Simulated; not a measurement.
Cell of AlN-ML on MoS2 (MoS2 trigonal-prismatic (1H); with S of the lower layer towards Al/N of the upper; facing Al atop S, held by symmetry; AlN-ML a predicted or substrate-bound sheet, here free; layers strained to one cell), with its geometry taken from a PBE+D3(BJ) run:

```yaml
crystal:
  lattice:
    - [3.15398, 0.00000, 0.00000]
    - [-1.57699, 2.73143, 0.00000]
    - [0.00000, 0.00000, 24.47000]
  atoms:
    - { symbol: S, position: [0.66667, 0.33333, 0.37609] }
    - { symbol: Mo, position: [0.33333, 0.66667, 0.44009] }
    - { symbol: S, position: [0.66667, 0.33333, 0.50414] }
    - { symbol: Al, position: [0.66667, 0.33333, 0.61818] }
    - { symbol: N, position: [0.33333, 0.66667, 0.62055] }
```

Calculation: r2SCAN (plane waves to 500 eV, PAW). Spin–orbit coupling is left out; the runs are not spin-polarised. Its k-point mesh 12×12×1, Fermi–Dirac width 0.01 eV. A dipole correction is on.

Give the plane-averaged electrostatic potential energy of an electron along the normal (the smooth PAW potential), about its mean over the cell, from 5 Å under the lowest atom to 5 Å over the highest.


```
z (Å)   V (eV)
------  ------
4.214     3.61
4.350     3.61
4.622     3.61
4.758     3.61
4.894     3.61
5.166     3.61
5.302     3.61
5.438     3.61
5.710     3.61
5.846     3.61
5.982     3.61
6.118     3.61
6.389     3.61
6.525     3.60
6.661     3.60
6.933     3.58
7.069     3.56
7.205     3.53
7.477     3.40
7.613     3.29
7.749     3.11
8.021     2.39
8.157     1.71
8.293     0.66
8.565    -3.41
8.700    -5.94
8.836    -7.96
8.972    -9.24
9.244   -10.29
9.380   -10.35
9.516   -10.12
9.788    -8.77
9.924    -8.75
10.060  -10.10
10.332  -15.67
10.468  -18.40
10.604  -20.36
10.876  -20.90
11.011  -19.40
11.147  -16.97
11.419  -11.17
11.555   -9.21
11.691   -8.67
11.963   -9.93
12.099  -10.33
12.235  -10.39
12.371  -10.19
12.643   -8.70
12.779   -7.01
12.915   -4.64
13.187   -0.11
13.323    1.13
13.459    1.83
13.730    2.21
13.866    2.00
14.002    1.51
14.274   -0.63
14.410   -2.30
14.546   -4.37
14.818   -9.03
14.954  -10.94
15.090  -12.10
15.362  -11.38
15.498   -9.55
15.634   -7.01
15.770   -4.16
16.041    0.26
16.177    1.51
16.313    2.34
16.585    3.28
16.721    3.54
16.857    3.71
17.129    3.91
17.265    3.97
17.401    4.00
17.673    4.04
17.809    4.05
17.945    4.06
18.217    4.07
18.352    4.07
18.488    4.07
18.624    4.08
18.896    4.08
19.032    4.08
19.168    4.08
19.440    4.08
19.576    4.08
19.712    4.08
19.984    4.08
20.120    4.08
```
